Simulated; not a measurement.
Effect of tensor shear ε_yz = −3.32 % on Nb

Start from Nb in the bcc (W type) structure (space group Im-3m, No. 229; a = 3.304 Å; relaxed with 0.1 eV smearing). Axes: x, y, z lie along the cube axes.

Modification: a pure shear with ε_yz = ε_zy = -0.0332, atoms relaxed at fixed cell.

All numbers come from r2SCAN, no SOC. Γ-centred 28×28×28 mesh, Fermi–Dirac width 0.1 eV.

| quantity | base | changed | shift |
|---|---|---|---|
| volume per atom | 18.04 Å³ | 18.02 Å³ | -0.02 Å³ |
| space group | Im-3m (No. 229) | Fmmm (No. 69) | – |
| shortest interatomic distance | 2.862 Å | 2.799 Å | -0.063 Å |
| energy relative to the base (free energy F) | 0 meV/atom | +2.6 meV/atom | +2.6 meV/atom |
| pressure (mean of the normal stresses, compression positive) | 0.0 GPa | 0.2 GPa | +0.25 GPa |
| band gap | zero | zero | – |
| stress (xx, yy, zz, yz, xz, xy; compression positive) | – | (0.7, 0.0, 0.0, 0.8, 0.0, 0.0) GPa | – |

Final structure:

```yaml
crystal:
  lattice:
    - [-1.65223, 1.59738, 1.59738]
    - [1.65223, -1.70709, 1.70709]
    - [1.65223, 1.70709, -1.70709]
  atoms:
    - { symbol: Nb, position: [0.00000, 0.00000, 0.00000] }
```

The cells carry an imposed strain or load. No phonon test of stability was made. All final runs are without spin polarisation.
